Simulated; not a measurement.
Pd: response to strain

Start from Pd in the fcc (Cu type) structure (space group Fm-3m, No. 225; a = 3.945 Å; relaxed with 0.1 eV smearing). Axes: x, y, z lie along the cube axes.

Strains are applied to the cell and any free atomic positions relax; under biaxial strain the out-of-plane vector relaxes too.

Computed with plane-wave PAW DFT at the PBE level (unnamed code 420 eV), no spin-orbit coupling.

```json
[
 {"biaxial strain, plane normal [111], relaxed out of plane (%)": "0", "out-of-plane strain (%)": "0.00"},
 {"biaxial strain, plane normal [111], relaxed out of plane (%)": "0.42", "out-of-plane strain (%)": "-0.38"},
 {"biaxial strain, plane normal [111], relaxed out of plane (%)": "0.83", "out-of-plane strain (%)": "-0.74"},
 {"biaxial strain, plane normal [111], relaxed out of plane (%)": "1.25", "out-of-plane strain (%)": "-1.10"},
 {"biaxial strain, plane normal [111], relaxed out of plane (%)": "1.67", "out-of-plane strain (%)": "-1.47"},
 {"biaxial strain, plane normal [111], relaxed out of plane (%)": "2.08", "out-of-plane strain (%)": "?"},
 {"biaxial strain, plane normal [111], relaxed out of plane (%)": "2.5", "out-of-plane strain (%)": "-2.18"}
]
```

Question: Fit ε⊥ = −νε + γε² (strains in %) to the rows shown and predict the withheld row.

Answer: Least squares on the printed values gives ν = 0.90 (the biaxial Poisson response) and γ = 0.010 (largest residual 0.01 %); this predicts -1.82 %, and the run gives -1.82 %, in agreement.

No phonon test of stability was made. The final runs are not spin-polarised. Pd lies near a magnetic instability that expansion can trigger; it was not tested.
